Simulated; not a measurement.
Surface energy of the (111) surface of rock-salt AgCl in its 1x1 cell (cut with top plane Ag, bottom plane Cl), relaxed from an ideal cut (the real face may reconstruct), with unlike faces, outermost plane spacing 1.62 Å in the ideal cut, from a spin-polarised start, worked from total energies, which count from the potentials' own zero.

Computed with PBE (plane waves to 420 eV, PAW).

Slab: 8 atoms, Ag4Cl4, 11.3 Å thick at the start; k 7x7x1, smearing 0.025 eV, dipole-corrected; all atoms relaxed; start symmetry kept, larger cells not searched; spin-polarised from one start with parallel moments (other orders not tried), no spin-orbit, no U. The slab shows no gap over 0.04 eV on its mesh. The starting moment vanished. The cut is polar, with a layer of Ag ions on one face and of Cl ions on the other. In so thin a slab a field can remain between the faces and all planes shift, so the energy holds for this thickness and isn't a converged surface energy of a thick crystal.

```csv
quantity,value
"slab, Ag4Cl4",-34682.4389 eV
"bulk cell, AgCl, on the slab's in-plane mesh",-8670.8985 eV
area of one face,13.628 Å²
```

Task: What surface energy follows for this thin slab, as the mean over its two faces?

Result: the slab holds N = 4 bulk cells, so E(slab) − N·E(bulk) = 1.155 eV. Divided by 2A = 27.26 Å² this is 42.4 meV/Å², and with 1 eV/Å² = 16.02 J/m², γ = 0.68 J/m².
